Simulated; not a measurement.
**Hypothetical CdI2 type SiO2: carrier doping**

Take SiO2 in the CdI2 type structure (space group P-3m1, No. 164; a = 2.686 Å, c = 4.602 Å; a hypothetical phase, not in the database extracts checked; layered, stacked along the Cartesian z axis) as the base.

Carriers are added at fixed cell, with the atoms relaxed, and a uniform background; the Fermi–Dirac width is that of 300 K and the k-mesh is 25 × 25 × 13, Γ-centred.

The values are results of an electronic-structure code, PBE-D3(BJ), PAW, cutoff 420 eV, spin-orbit coupling left out, earlier PAW set, not measurements.

Notes on the quantities. Fermi level from band edge: Fermi level relative to the doped band's edge (positive inside the band; to 0.05 eV).

| electron density (10^21 cm⁻³) | Fermi level from band edge (eV) |
|---|---|
| 1 | 0.70 |
| 1.5 | ? |
| 3 | 1.20 |
| 5 | 1.60 |

### Question
Fit E_F = C n^s, fitted as a line in log–log form (a parabolic band gives s = 2/3) to the rows shown and predict the withheld row.

### Answer
Least squares on the printed values gives C = 0.70 eV, s = 0.51 (largest residual 0.02 eV); this predicts 0.86 eV, and the run gives 0.80 eV, lower than the fit by more than its largest residual and the rounding. With so narrow a smearing, the finite k-mesh may add to such scatter.

Charged cell with a jellium background: band edges are those of the host's band count, energies are not comparable with the neutral cell, and many-body gap narrowing is missing. Whether these cells are dynamically stable was not tested.
